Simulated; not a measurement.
**Point defect K interstitial in orthorhombic CsPbBr3**

Level of theory: PBE, PAW (plane waves to 420 eV). A supercell of 80 sites (2×1×2 repeats of a cell of 20 atoms) was used; the energies come from a 1×2×1 shifted sampling of its zone. Site at the start: void with 3Br1Pb nearest. Energies of charged states are corrected for periodic images (point charge plus alignment at distant sites). Dielectric constants: PBE linear response of the host. Host gap at this level: 2.13 eV. Finite-size and sampling errors can reach tenths of an eV here.  Spin–orbit coupling is left out, which matters for these heavy elements. Each state is the lowest found from its start.

The name describes the start; the neighbours show where the atoms ended.

Charges with a result: +1, 0. Others weren't obtained, and one of them could lie lower, also by skipping a charge.

```csv
charge,moment (μB),point group,largest move off a lattice site (Å),neighbours of the last K atom of the defect at the end (Å),image correction with alignment (eV)
+1,not spin-polarised,Cs,1.07,"Br 3.13, Br 3.23, Br 3.43, Br 3.44, Br 3.44, Br 3.45",0.13
0*,1.0,Cs,1.10,"Br 3.12, Br 3.22, Br 3.43, Br 3.43, Br 3.46, Br 3.47",–
```

* At this level the carrier isn't localised at the defect: at charge 0 electrons occupy the conduction band. Such a state is shallow or no state of the defect, and this cell gives it no level.

Point groups are those of the whole cell at tolerances of 0.03 and 0.1 Å ("near" where only the looser one holds); none is given for unsettled states.

Flagged in the runs: a host whose relaxation on this sampling wasn't shown to rest, a strain field that reaches the edge of the cell.
